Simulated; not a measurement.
Start of a relaxation of rock-salt TaN (0 0 1) on zinc-blende InAs (0 0 1) (film strained to the substrate, faces as cut), prepared with a machine-learned potential:

```xyz
35
Lattice="4.3739 0.0000 0.0174 0.0000 4.3739 -0.0058 -1.3334 1.4165 31.7350" Properties=species:S:1:pos:R:3 pbc="T T T"
As    -0.0182     2.1775     4.5173
As     2.1079     4.3637     1.3794
As     0.0176     2.1889    10.6695
As     2.2012     4.3656     7.6003
As    -0.4818     2.4647    16.9186
As     2.1567     4.3995    13.7693
In     0.0144     4.3658     6.0415
In     2.1647     2.1783     2.9724
In     0.0059     4.3798    12.2024
In     2.2119     2.1804     9.1338
In     1.6937     2.2049    15.2526
N      2.7930     1.3711    21.3437
N      0.5823     3.5777    21.3343
N      0.6550     1.3290    19.4910
N      2.7225     3.6157    19.4942
N      2.6326     1.3669    25.8322
N      0.4482     3.6644    25.8292
N      0.4548     1.3912    23.9092
N      2.6247     3.6387    23.9231
N      2.7118     1.4281    30.3188
N      0.5083     3.6082    30.3260
N      0.5429     1.3699    28.3914
N      2.7058     3.6693    28.3804
Ta     0.6013     1.4090    21.6197
Ta     2.7849     3.5385    21.6404
Ta     2.8521     1.4229    19.1142
Ta     0.5314     3.5185    19.1044
Ta     0.4395     1.4864    26.1516
Ta     2.6284     3.5406    26.1473
Ta     2.6410     1.4639    23.5936
Ta     0.4327     3.5721    23.5892
Ta     0.5172     1.4229    30.6316
Ta     2.6982     3.6090    30.4478
Ta     2.7394     1.4924    28.1223
Ta     0.5269     3.5413    28.1162
```

Level of theory: PBE (plane waves to 420 eV, PAW). Spin–orbit coupling is left out; the runs are not spin-polarised. Its k-point mesh 7×7×1, Fermi–Dirac width 0.05 eV.

Held fixed: cell quantities a, b, gamma; free forces relaxed under 0.04 eV/Å.

**Question.** What does it relax into, and how much energy is released?

**Answer.** The energy falls by 1.082 eV, and the end has space group P1.

```xyz
35
Lattice="4.3737 0.0003 0.0507 0.0006 4.3731 -0.0846 -1.0907 0.8439 31.6379" Properties=species:S:1:pos:R:3 pbc="T T T"
As    -0.2872     2.3298     4.4267
As     1.8972     4.4510     1.3225
As    -0.3686     2.4640    10.6203
As     1.8564     4.5828     7.5089
As    -0.5704     2.6752    16.8795
As     1.8060     4.7133    13.7030
In    -0.3128     4.5473     5.9315
In     1.9210     2.2957     2.8945
In    -0.3600     4.6815    12.1179
In     1.8353     2.4274     9.0919
In     1.5767     2.5572    15.2679
N      3.1626     0.7679    21.2945
N      0.7671     2.8398    21.2819
N      1.0653     0.6558    19.0294
N      3.0735     2.8610    19.4980
N      2.9862     0.7588    25.8083
N      0.8977     3.0177    25.7685
N      0.8172     0.8007    23.7869
N      3.1157     2.9235    23.8843
N      3.0106     0.8920    30.3338
N      0.8150     3.0679    30.3992
N      0.9355     0.7588    28.2808
N      2.8856     3.1800    28.2000
Ta     0.9789     0.6634    21.2603
Ta     2.9611     2.9541    21.6070
Ta     3.2543     0.6475    19.0564
Ta     0.9651     2.8603    19.1493
Ta     0.7914     0.8358    26.0754
Ta     3.0865     2.9422    26.0552
Ta     3.0215     0.7259    23.5734
Ta     0.9416     2.9859    23.4986
Ta     0.8028     0.8955    30.5428
Ta     3.0276     3.0494    30.2327
Ta     3.1014     0.9680    28.1130
Ta     0.7281     2.9548    28.1371
```
